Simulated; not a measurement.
Worked example: relaxation of the atoms of cubic fluorite HfO2 (Fm-3m, lowered to I4mm by displacing the Hf atom; 3 atoms in the cell).

Method: PBE (plane waves, PAW).

The change in words: one atom moved by 0.15 angstrom; relax: default → atoms; relax.f_tol: default → 0.2 eV/Å. Reference geometry:
```
CELL_PARAMETERS angstrom
      0.00000     2.53238     2.53238
      2.53238     0.00000     2.53238
      2.53238     2.53238     0.00000
ATOMIC_POSITIONS crystal
  Hf 0.00000 0.00000 0.00000
  O  0.25000 0.25000 0.25000
  O  0.75000 0.75000 0.75000
```

Reference input (self-consistent single point, DFT, PBE, plane waves, default PAW files): basis.ecutwfc = 420 eV; kpoints.mp_grid.grid = 8 8 8; hamiltonian.xc = pbe; hamiltonian.pseudopotentials = {kind: paw} (the program's default PAW files); scf.occupations.method = fermi_dirac; scf.occupations.width = 0.02 eV. This run's input differs from it in these lines:

```diff
@@ -7,3 +7,3 @@
   atoms:
-    - { symbol: Hf, position: [0.00000000, 0.00000000, 0.00000000] }
+    - { symbol: Hf, position: [0.02961600, 0.02961600, -0.02961600] }
     - { symbol: O, position: [0.25000000, 0.25000000, 0.25000000] }
@@ -19,2 +19,4 @@
   occupations: { method: fermi_dirac, width: 0.02 }
+relax:
+  f_tol: 0.2
 output:
```

Output (repeated stretches shortened):

```
   [... SCF lines of the steps left out ...]
relax step   1: F+E_penalty+E_count = -16861.33242029 eV  Δ(F+E_penalty+E_count) = +0.000e0 eV  max|allowed force component| = 9.782e-1 eV/Å  Δτ_max = 0.0000 Å  (6 SCF iters, dr2 threshold 1.00e-4 eV, accepted)
relax step   2: F+E_penalty+E_count = -16861.36042510 eV  Δ(F+E_penalty+E_count) = -2.800e-2 eV  max|allowed force component| = 7.206e-1 eV/Å  Δτ_max = 0.0220 Å  (4 SCF iters, dr2 threshold 5.98e-5 eV, accepted)
relax step   3: F+E_penalty+E_count = -16861.40051227 eV  Δ(F+E_penalty+E_count) = -4.009e-2 eV  max|allowed force component| = 1.309e-2 eV/Å  Δτ_max = 0.0764 Å  (7 SCF iters, accepted)
the relaxation is at rest under the 8 symmetry operations that the run kept from its start: a minimum is not shown …
Free energy (F): -16861.400512 eV
Internal energy: -16861.400512 eV  (E = F + TS)
E sigma→0 (E₀):  -16861.400512 eV
Fermi energy:    18.019568 eV
--- Forces (eV/Å), atoms counted from 1 ---
  atom   1  Hf     0.00000000     0.00000000    -0.01309047
  atom   2  O     -0.00000000    -0.00000000     0.00655054
  atom   3  O     -0.00000000     0.00000000     0.00655054
--- Stress (GPa, compression-positive) ---
        4.966239       0.000000       0.000000
        0.000000       4.966239       0.000000
        0.000000       0.000000       4.966145
  P = ⅓ Tr σ = 4.9662 GPa (49.662 kbar)
   [... lines left out ...]
  F+E_penalty+E_count = -16861.40051227 eV   max|allowed force component| = 1.309e-2 eV/Å
  atoms:
    - { symbol: Hf, position: [0.01018383901142749, 0.01018383901142749, -0.01018383901142749] }
    - { symbol: O, position: [0.2597160804942863, 0.2597160804942863, 0.2402839195057137] }
    - { symbol: O, position: [0.7597160804942863, 0.7597160804942863, 0.7402839195057139] }
```

The run converged.  The full log also holds: “iter 5 did not close the SCF: its close was put off for the readings that it lacked (scf_convergence_deferred on its scf_iter line)”.

Summary of the result:
- Free energy E − TS (on the zero of these files): -16861.4005 eV
- Top of the valence band (on the code's own zero): 16.12 eV
- Gap on the k-point mesh: 3.79 eV
- Pressure: 4.97 GPa
- Largest force (vector length): 0.013 eV/Å
- Relaxation steps: 3

The starting cell has typed, rounded lattice constants, without a prior relaxation at this level. Its lattice was rescaled by up to half a per cent. For this run, on top of that: one atom moved by 0.15 angstrom. Spin-orbit coupling is off. The relaxation keeps the symmetry of its start, so its end need not be a minimum. The program's pressure includes its estimate of the finite-basis (Pulay) stress. Without the estimate this run gives 4.07 GPa.

Keys are those of the program.
